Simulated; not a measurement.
The parent structure is ZnTe in the zinc blende structure (space group F-43m, No. 216; a = 6.1791 Å).

All numbers come from PBE, PAW, 420 eV (no SOC).

For the base:

```
Item                                                Result
-----------------------------  ---------------------------
Shortest interatomic distance                      2.676 Å
Hole mass                      0.078, 0.48, 0.48 mₑ (at Γ)
Band gap                                           1.08 eV
Electron mass                              0.077 mₑ (at Γ)
```

Now apply this change: full substitution Zn → Cd, then cell and atoms are relaxed.

Task: What does the calculation give for the shortest interatomic distance after the change?

Result: The shortest interatomic distance increases by 0.190 Å, from 2.676 Å to 2.866 Å.

Task: What happens to the hole mass?

Result: The hole mass (degenerate bands, along [100]) changes from 0.078, 0.48, 0.48 mₑ (at Γ) to 0.054, 0.57, 0.57 mₑ (at Γ).

Task: Estimate the effect on the band gap.

Result: The band gap shrinks by 0.49 eV to 0.59 eV.

Task: What does the calculation give for the electron mass after the change?

Result: The electron mass goes from 0.077 mₑ (at Γ) to 0.053 mₑ (at Γ).

With Te present, leaving out spin-orbit coupling can change the band edges. Effective masses come from finite differences of ±0.01 Å⁻¹. Stability against distortions was not tested.
